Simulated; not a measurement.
As, element substitutions

Take As in the A7 type structure (space group R-3m, No. 166; a = 3.7458 Å, c = 9.7537 Å (hexagonal axes); layered) as the base.

Each row replaces one element on all its sites; cell and atoms are relaxed.

Computed with PBEsol-D3(BJ) (PAW, no SOC), earlier PAW set.

```csv
variant,shortest interatomic distance,space group
base,2.518 Å,R-3m (No. 166)
As → Sb,2.911 Å,R-3m (No. 166)
As → P,2.326 Å,R-3m (No. 166)
As → Se,2.756 Å,–
As → Ir,?,?
```

Task: What belongs in the blanks?

Result: 
- As → Ir, shortest interatomic distance: 2.522 Å
- As → Ir, space group: Pm-3m (No. 221)

Stability against distortions was not tested. As relaxed here, Ir is a hypothetical phase, not in the database extracts checked. For P in this form, whether it has been made was not checked. The final runs are not spin-polarised. Se also relaxed to a simple cubic cell, within the symmetry tolerance. Neither P nor Se has the structure found here at room temperature and ambient pressure.
